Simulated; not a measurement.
The reference is Sb (space group R-3m, No. 166; relaxed with 0.1 eV smearing).

```
CELL_PARAMETERS angstrom
      2.15983     1.24698     3.67447
     -2.15983     1.24698     3.67447
      0.00000    -2.49396     3.67447
ATOMIC_POSITIONS crystal
  Sb 0.23675 0.23675 0.23675
  Sb 0.76325 0.76325 0.76325
```

Cartesian axes are those of the cell as printed.

Method: plane-wave PAW DFT at the PBE-D3(BJ) level (unnamed code 420 eV), spin-orbit coupling left out.

Base values:

| Quantity | Value |
|---|---|
| Pressure | 0.0 GPa |

The change: uniaxial strain ε_xx = −1.72 %, all other strain components held at zero; the atoms relax in the strained cell.

Task: What does the calculation give for the pressure after the change?

Result: The pressure (mean of the normal stresses, compression positive) goes from zero to 0.9 GPa.

Stability against distortions was not tested.
